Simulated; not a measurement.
## Several settings converged on PbO (P4/nmm, 4 atoms in the cell)

```
CELL_PARAMETERS angstrom
      3.99194     0.00000     0.00000
      0.00000     3.99194     0.00000
      0.00000     0.00000     5.03506
ATOMIC_POSITIONS crystal
  Pb 0.50000 0.00000 0.76500
  Pb 0.00000 0.50000 0.23500
  O  0.50000 0.50000 0.00000
  O  0.00000 0.00000 0.00000
```

Base method: PBE (plane waves, PAW).

Base settings: basis.ecutwfc = 420 eV; kpoints.mp_grid.grid = 6 6 5; hamiltonian.xc = pbe; hamiltonian.pseudopotentials = {kind: paw} (the program's default PAW files); scf.occupations.method = fermi_dirac; scf.occupations.width = 0.02 eV.

**Zone-centre phonons against the cutoff**

In this ladder: scf.occupations.method = fixed; scf.occupations.width = default; phonons.method = dfpt; phonons.dielectric = true; phonons.rigid_motions = translations.

The mesh stays at the base's, so the ladder's end is converged at best in this setting alone.

Frequencies are those of the unrelaxed cell, without the LO-TO term of polar crystals.

Only quantities that move along the ladder and can be compared are tabulated.

ε∞ and Born charges come from denser meshes that the program picks itself.

| basis.ecutwfc | highest zone-centre frequency (cm⁻¹) | lowest optical frequency (cm⁻¹) | largest Born charge (mean of the diagonal) (e) | mean ε∞ |
|---|---|---|---|---|
| 210 eV | 531.8 | 91.7 | 2.953 | 6.482 |
| 250 eV | 411.3 | 72.9 | 2.878 | 6.498 |
| 295 eV | 381.2 | 80.9 | 2.859 | 6.481 |
| 420 eV | 415.2 | 83.7 | 2.867 | 6.481 |
| 630 eV | 414.8 | 83.7 | 2.867 | 6.481 |

Coarsest basis.ecutwfc that holds the largest Born charge (mean of the diagonal) within 0.005 e of the last step, with all finer ones: 420 eV; the step before is off by 0.008 e.

Coarsest basis.ecutwfc that holds the mean ε∞ within 0.01 of the last step, with all finer ones: 295 eV; the step before is off by 0.017.

Coarsest basis.ecutwfc that holds the lowest optical frequency within 2 cm⁻¹ of the last step, with all finer ones: 420 eV; the step before is off by 2.8 cm⁻¹.

**The force threshold of a relaxation**

On PbO (P4mm, 4 atoms in the cell): one atom moved by 0.15 angstrom.

In this ladder: relax = atoms.

The mesh stays at the base's, so the ladder's end is converged at best in this setting alone.

Only quantities that move along the ladder and can be compared are tabulated.

| relax.f_tol | free energy less the last step's (meV/atom) | largest force left (eV/Å) | relaxation steps |
|---|---|---|---|
| 0.2 eV/Å | 0.22 | 0.1377 | 4 |
| 0.1 eV/Å | 0.00 | 0.0002 | 4 |
| 0.05 eV/Å | 0.00 | 0.0007 | 4 |
| 0.02 eV/Å | 0.00 | 0.0010 | 5 |
| 0.005 eV/Å | 0.00 | 0.0010 | 5 |
| 0.001 eV/Å | 0.00 | 0.0010 | 5 |

Coarsest relax.f_tol that holds the largest force left within 0.005 eV/Å of the last step, with all finer ones: 0.1 eV/Å; the step before is off by 0.14 eV/Å.

Coarsest relax.f_tol that holds the free energy within 0.2 meV/atom of the last step, with all finer ones: 0.1 eV/Å; the step before is off by 0.22 meV/atom.

On the base run: the starting cell has typed, rounded lattice constants, without a prior relaxation at this level. Its lattice was rescaled by up to half a per cent. In the base run, with a pressure of about 4 GPa the cell is away from its equilibrium volume at this level.

Keys are those of the program.
